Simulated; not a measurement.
A calculation on HfO2 (Pbca, No. 61, 24 atoms in the cell; start mp-1858; a measured phase of this formula has another space group) returned cohesive energy 8.91 eV/atom, band gap 4.23 eV.

Task: Which level of theory produced these numbers?
(A) PBEsol
(B) r²SCAN+rVV10
(C) r²SCAN
(D) LDA

Result: D, LDA

The others give: r²SCAN+rVV10 7.98 eV/atom, 4.85 eV; PBEsol 8.17 eV/atom, 4.24 eV; r²SCAN 7.80 eV/atom, 4.84 eV.

Unless a cell is named, each level is at its own relaxed cell (LDA 10.67, PBEsol 10.95, r²SCAN 11.05, r²SCAN+rVV10 10.96 Å³/atom).

Levels without +SOC have no spin–orbit coupling; where heavier elements are present it shifts gaps, mostly down, and can invert bands. Density-functional gaps are differences of (generalised) Kohn–Sham levels.

Caveats: the relaxation could not lower the start's symmetry, so the cell can be a saddle point above a distorted one (r²SCAN+rVV10, PBEsol, r²SCAN, LDA). The program's density-functional and Hartree–Fock values are scalar-relativistic unless marked +SOC, with PAW data made under PBE.

A start named mp-… is a Materials Project structure, which need not be a measured phase.
